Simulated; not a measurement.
Elastic constant C11 (GPa) of solids drawn from the class of intermetallic compounds, at two levels: PBEsol (plane waves, PAW), and r²SCAN (PAW). For the L1₀ solids, C11 is taken along the a axis of the primitive tetragonal cell, which is the diagonal of the square base of the usual face-centred L1₀ cell, so it isn't the C11 of that usual cell.

```
solid                   PBEsol  r²SCAN  shift (%)
----------------------  ------  ------  ---------
CsCl-type CuZn             148     147       -0.7
L1₀ (CuAu-type) CuAu       207     174      -15.9
L1₂ (Cu3Au-type) Al3Sc     190     198       +4.2
fluorite PtAl2             185     191       +3.2
L1₀ (CuAu-type) TiAl       204     211       +3.4
L1₂ (Cu3Au-type) Pt3Ti     389     375       -3.6
CsCl-type PdIn             157     154       -1.9
fluorite AuAl2             154     160       +3.9
CsCl-type RuAl             338     347       +2.7
```

The shifts run from -15.9 % to +4.2 %, with a median of +2.7 %.

Over all 9 rows r²SCAN is the larger in 5.

The program's runs of these crystals have no spin polarisation. A magnetic state wasn't tried for L1₂ (Cu3Au-type) Al3Sc, fluorite PtAl2, L1₀ (CuAu-type) TiAl, L1₂ (Cu3Au-type) Pt3Ti, CsCl-type PdIn with meta-GGA or hybrid levels, which favour moments.

Spin–orbit coupling is left out, also for the solids with elements from indium on (L1₀ (CuAu-type) CuAu, fluorite PtAl2, L1₂ (Cu3Au-type) Pt3Ti, CsCl-type PdIn, fluorite AuAl2); its size isn't shown.

Each level is taken at its own relaxed cell. The program's density-functional and Hartree–Fock values are scalar-relativistic unless marked +SOC, with PAW data made under PBE.
